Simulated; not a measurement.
Cu: H interstitial (started 1.51 Å from the nearest host atom), off-centre start

Consider an 8-atom supercell of Cu in the fcc (Cu type) structure (space group Fm-3m, No. 225; a = 3.563 Å) at its relaxed geometry.

Now apply this change: one H atom is added in an open site, starting 1.51 Å from the nearest host atom, atoms relaxed at fixed cell.

All numbers come from PBEsol, spin-orbit coupling left out, earlier PAW set. Settings: 8×8×8 k-points, 0.05 eV Fermi–Dirac smearing.

```
quantity                         base                      changed     shift
----------------------------  -------  ---------------------------  --------
pressure                      0.1 GPa                      5.3 GPa  +5.2 GPa
final site of the added atom        –  6 Cu at ~1.8 Å (octahedral)         –
```

The cell is small, so the values are those of an ordered compound at a high defect concentration; dilute-limit values will differ. The H atom started off the centre of the octahedral site and relaxed towards the centre; the run kept the symmetry of its start (Imm2), so distortions that break it were not tried. The final runs are not spin-polarised. The defect cell is not spin-polarised.
